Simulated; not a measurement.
Functionals compared on a constructed model of the (111)B surface of zinc-blende GaAs, As-terminated, 2x2 Mg adatom at H3 (bottom of the slab: 3 H on 4 bottom sites), in the program (plane waves, PAW). The structure was relaxed with PBE; the other rows are single points on it. Cutoff 420 eV (500 eV for r2SCAN).

Slab: 36 atoms, 13.7 Å thick at the start with caps and adatoms (thin: gaps and levels are the slab's own); k 3x3x1, smearing 0.025 eV, dipole-corrected; 8 atoms held, the rest relaxed; start symmetry kept, larger cells not searched; spin-polarised, ending with about 0.6 μB a cell, a value that depends on the mesh; orders that need a larger cell were not tried, no spin-orbit, no U. The slab shows no gap on its mesh. In PBE it is, or lies within 0.01 eV a 1x1 cell of, the lowest of the 2 structures of its composition computed so far; subsurface sites and larger cells were not tried. These notes are the PBE run's. r2SCAN: The program's check for a lower electronic state was not made.

```
functional  work function of the top face (eV)  rough cost of the single point
----------  ----------------------------------  ------------------------------
PBE                                       4.26                               –
r2SCAN                                     ___         roughly 28 core-minutes
```

**Question.** Complete the blanks.

**Answer.** 
- r2SCAN, work function of the top face (eV): 4.27

The program is a first-principles code.
